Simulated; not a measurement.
The parent structure is CrPdO2 (space group R-3m, No. 166; ferromagnetic; a cell from a computed database, its experimental status unchecked; relaxed with 0.1 eV smearing).

```
CrPdO2
1.0
    1.45789     0.84171     5.98298
   -1.45789     0.84171     5.98298
    0.00000    -1.68343     5.98298
Cr Pd O
1 1 2
Direct
  0.50000   0.50000   0.50000
  0.00000   0.00000   0.00000
  0.88845   0.88845   0.88845
  0.11155   0.11155   0.11155
```

Cartesian axes are those of the cell as printed.

Computed with PBEsol, without spin-orbit coupling.

Before the change:

```
Quantity                          Value
-----------------------------  --------
Shortest interatomic distance  195.3 pm
```

Now apply this change: the cell is compressed by 2.14 % along x with no lateral relaxation, atoms relaxed at fixed cell.

Q: Predict the new shortest interatomic distance, energy relative to the base and stress.

A: The shortest interatomic distance falls by 1.42 pm to 193.8 pm; the energy goes up by 4.3 meV/atom; the stress (xx, yy, zz, yz, xz, xy; compression positive) amounts to (6.0, 2.6, 3.4, -0.1, 0.0, 0.0) GPa.

The cells carry an imposed strain or load. Whether these cells are dynamically stable was not tested. No Hubbard U is applied and the magnetic state is the run's own (CrPdO2 ferromagnetic); other magnetic orders, which need larger cells, were not tried and can change the gap.
